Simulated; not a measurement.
## KNiF3, pressure series

The parent structure is KNiF3 in the cubic perovskite structure (space group Pm-3m, No. 221; a = 4.0013 Å; ferromagnetic).

Cell and atoms are relaxed at each pressure.

The values are results of plane-wave PAW DFT at the PBEsol level (unnamed code 420 eV), without spin-orbit coupling, not measurements.

```tsv
case	width of the top valence band	band gap	lattice parameter a
base	2.06 eV	0.44 eV	4.001 Å
pressure −2 GPa	1.97 eV	0.49 eV	4.034 Å
pressure −1 GPa	2.02 eV	0.46 eV	4.017 Å
pressure 0.3 GPa	2.08 eV	0.43 eV	3.997 Å
pressure 0.7 GPa	2.09 eV	0.42 eV	3.991 Å
pressure 1.5 GPa	2.13 eV	0.40 eV	3.979 Å
pressure 3 GPa	2.19 eV	0.36 eV	3.958 Å
pressure 5 GPa	2.27 eV	0.31 eV	3.933 Å
pressure 7.5 GPa	2.36 eV	0.25 eV	3.904 Å
```

Load acts through the strain it causes; cell and atoms are relaxed under it. Whether these cells are dynamically stable was not tested. Competing high-pressure phases were not computed. No Hubbard U is applied and the magnetic state is the run's own (KNiF3 ferromagnetic); small cells can't hold the antiferromagnetic order that many such compounds have, so gaps and moments can be off. Where the two band edges lie in opposite spin channels, the gap is a spin-flip gap. Many cubic perovskites are stable only at high temperature; tilts and polar distortions were not tested. The zero or small gap of KNiF3 under pressure 7.5 GPa can change with the level of theory.
